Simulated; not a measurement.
Base system: TiPbO$_{3}$ in the cubic perovskite structure (space group Pm-3m, No. 221; a = 3.935 Å).

Perturbation: cell and atoms relaxed at P = 60 GPa.

Levels (PAW): r2SCAN (500 eV, without spin-orbit coupling); HSE06 (420 eV, spin-orbit coupling left out).

The geometry is relaxed with r2SCAN.

| Item | Result |
|---|---|
| r2SCAN lowest conduction level above the VBM at special points | X 1.44 eV; Γ 1.47 eV; M 3.82 eV |

### Question
Predict the lowest conduction level above the VBM at special points from HSE06.

### Answer
The lowest conduction level above the VBM at special points goes from X 1.44 eV; Γ 1.47 eV; M 3.82 eV to X 2.21 eV; Γ 2.23 eV; M 4.84 eV.

Higher levels are single points at the geometry relaxed with the first level. HSE06 was sampled on its mesh, a few special points and the semilocal edge points, so its gap is an upper bound. No symmetry-breaking start was tried, so stability is untested. So far from ambient conditions the real material may have changed phase. No spin polarisation where no moments were seeded.
